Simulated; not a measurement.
Functionals compared on a F vacancy (surface) in a 3x3 cell of the 1x1 (100) surface of rock-salt LiF (cut with top plane F + Li), in the program (plane waves, PAW). The structure was relaxed with PBE; the other rows are single points on it, each with its references at the same level. Formation energies count the removed F as half a F2 molecule. Cutoff 420 eV (500 eV for r2SCAN). The points keep PBE's geometry, so any further relaxation under r2SCAN or HSE06 is left out. HSE06 used the coarser mesh 2x2x1.

Host crystal: rock-salt LiF, with a band gap (PBE, scalar-relativistic without spin-orbit coupling).

Set-up: 71 atoms, 6.1 Å thick at the start (thin: gaps and levels are the slab's own); mesh 3x3x1; 0.01 eV smearing; dipole correction on; 18 atoms held, the rest relaxed; start symmetry kept, larger cells not searched; spin-polarised from one start with parallel moments (other orders not tried), ending with about 1.0 μB a cell; orders that need a larger cell were not tried, no spin-orbit, no U. These notes are the PBE run's. r2SCAN: The program's check for a lower electronic state was not made. HSE06: The program's check for a lower electronic state was not made.

A dash marks a value that is undefined for that row or was read on another mesh.

```json
[
 {"functional": "PBE", "formation energy (eV)": "6.61", "gap of the slab on its k-mesh (eV)": "0.90", "highest filled level below the top vacuum level (eV)": "2.51", "magnetic moment of the cell (μB)": "1.00"},
 {"functional": "r2SCAN", "formation energy (eV)": "6.96", "gap of the slab on its k-mesh (eV)": "1.28", "highest filled level below the top vacuum level (eV)": "2.60", "magnetic moment of the cell (μB)": "1.00"},
 {"functional": "HSE06", "formation energy (eV)": "6.82", "gap of the slab on its k-mesh (eV)": "–", "highest filled level below the top vacuum level (eV)": "–", "magnetic moment of the cell (μB)": "1.00"}
]
```

The program is an electronic-structure code.
